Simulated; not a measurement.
Effect of pressure 100 GPa on BiOF

The parent structure is BiOF (space group P4/nmm, No. 129; a = 3.737 Å, c = 6.163 Å).

One thing is altered: cell and atoms relaxed at a pressure of 100 GPa.

Calculations: Kohn–Sham DFT with the PBEsol functional, run with PAW and 420 eV plane waves, no spin-orbit coupling. k-mesh 9×9×6 (Γ-centred); smearing 0.05 eV (Fermi–Dirac).

```tsv
quantity	base	changed	shift
volume per atom	14.34 Å³	9.66 Å³	-4.68 Å³
density	9.42 g/cm³	13.97 g/cm³	+4.558 g/cm³
lattice parameter a	3.737 Å	3.304 Å	-0.4322 Å
c/a ratio	1.649	1.607	-0.042
shortest interatomic distance	2.273 Å	2.088 Å	-0.185 Å
enthalpy H = E + PV relative to the base's energy	–	+7.06 eV/atom	–
band gap (an upper bound: an edge found on the path is not a true extremum; the changed cell)	3.17 eV	3.48 eV	+0.315 eV
```

Final structure:

```
CELL_PARAMETERS angstrom
      3.30446     0.00000     0.00000
      0.00000     3.30446     0.00000
      0.00000     0.00000     5.31013
ATOMIC_POSITIONS crystal
  Bi 0.00000 0.50000 0.75947
  Bi 0.50000 0.00000 0.24053
  O  0.00000 0.00000 0.00000
  O  0.50000 0.50000 0.00000
  F  0.50000 0.00000 0.67487
  F  0.00000 0.50000 0.32513
```

With Bi present, leaving out spin-orbit coupling can change the band edges. Load acts through the strain it causes; cell and atoms are relaxed under it. Whether these cells are dynamically stable was not tested. Competing high-pressure phases were not computed.
